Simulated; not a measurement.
Base system: Cs$_{2}$AgBiBr$_{6}$ (space group Fm-3m, No. 225).

```yaml
crystal:
  lattice:
    - [0.00000, 5.73955, 5.73955]
    - [5.73955, 0.00000, 5.73955]
    - [5.73955, 5.73955, 0.00000]
  atoms:
    - { symbol: Bi, position: [0.00000, 0.00000, 0.00000] }
    - { symbol: Ag, position: [0.50000, 0.50000, 0.50000] }
    - { symbol: Cs, position: [0.25000, 0.25000, 0.25000] }
    - { symbol: Cs, position: [0.75000, 0.75000, 0.75000] }
    - { symbol: Br, position: [0.25134, 0.74866, 0.25134] }
    - { symbol: Br, position: [0.25134, 0.74866, 0.74866] }
    - { symbol: Br, position: [0.74866, 0.25134, 0.74866] }
    - { symbol: Br, position: [0.74866, 0.25134, 0.25134] }
    - { symbol: Br, position: [0.25134, 0.25134, 0.74866] }
    - { symbol: Br, position: [0.74866, 0.74866, 0.25134] }
```

Cartesian axes are those of the cell as printed.

Computed with PBE, no spin-orbit coupling.

For the base:

The smallest direct gap is 2.30 eV and the pressure comes out as -0.1 kbar. The band gap is 1.33 eV.

The change: biaxial strain −0.75 %, plane normal [001], relaxed out of plane (Cartesian); in-plane vectors clamped, the third vector and the atoms free.

Problem. What does the calculation give for the smallest direct gap, pressure, out-of-plane strain, energy relative to the base and band gap after the change?

Solution. The smallest direct gap falls by 0.02 eV, from 2.30 eV to 2.28 eV; the pressure (mean of the normal stresses, compression positive) goes up by 1.8 kbar to 1.7 kbar; the out-of-plane strain amounts to +0.71 %; the energy grows by 0.4 meV/atom; the band gap falls by 0.05 eV, from 1.33 eV to 1.28 eV.

With Bi present, leaving out spin-orbit coupling can change the band edges. Whether these cells are dynamically stable was not tested.
